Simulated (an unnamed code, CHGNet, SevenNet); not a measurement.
## HgBr (I4/mmm, No. 139): properties by level of theory

| level (code) | lattice parameter a (Å) | lattice parameter c (Å) |
|---|---|---|
| CHGNet 0.3.0 | [?] | 11.592 |
| SevenNet-0 | 4.956 | 11.293 |
| r²SCAN-D4 (unnamed code) | 4.666 | 11.264 |

**Question.** Some entries are withheld; supply them.

**Answer.** 
- CHGNet 0.3.0, lattice parameter a (Å): 4.948

The unnamed code's density-functional and Hartree–Fock values are scalar-relativistic unless marked +SOC, with PAW data made under PBE.

Computed values are for the static lattice.

The unnamed code is an electronic-structure program.
